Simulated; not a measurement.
1T (CdI2-type) MgCl2 was calculated with r²SCAN-D4 (PAW).

Numerical settings: plane-wave cutoff 500 eV, 12×12×8 k mesh (along the axes of the cell as run), gaussian smearing 0.02 eV, scalar-relativistic PAW data made under PBE.

Cell (relaxed at this level):

```
MgCl2
1.0
    3.62804     0.00000     0.00000
   -1.81402     3.14197     0.00000
    0.00000     0.00000     5.89353
Mg Cl
1 2
Cartesian
  0.00000   0.00000   0.00000
  0.00000   2.09465   1.36633
  1.81402   1.04732   4.52720
```

What does this level give for the band gap?


- band gap: 6.42 eV (on the SCF k mesh)

Static lattice: no zero-point or thermal effects.

The result took roughly 40 core-seconds.
